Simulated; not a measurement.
Data:

```
SbSI
1.0
    3.95304     0.00000     0.00000
    0.00000     8.28453     0.00000
    0.00000     0.00000    10.41010
Sb S I
4 4 4
Direct
  0.25000   0.62343   0.62316
  0.75000   0.37657   0.37684
  0.75000   0.87657   0.12316
  0.25000   0.12343   0.87684
  0.25000   0.33727   0.54474
  0.75000   0.66273   0.45526
  0.75000   0.16273   0.04474
  0.25000   0.83727   0.95526
  0.25000   0.01906   0.32382
  0.75000   0.98094   0.67618
  0.75000   0.48094   0.82382
  0.25000   0.51906   0.17618
```

No spin polarisation.

Computed with PBEsol/PAW, no SOC, earlier PAW set. Γ-centred 7×3×3 mesh, Fermi–Dirac width 0.05 eV.

Q: Predict the pressure and space group.

A: 
- Pressure (mean of the normal stresses, compression positive) = 0.69 GPa
- Space group = Pnma (No. 62)

The cells carry an imposed strain or load. No phonon test of stability was made. The cell was made from SbSI (space group Pnma, No. 62) by this change: biaxial strain −2.07 %, plane normal [001], relaxed out of plane.
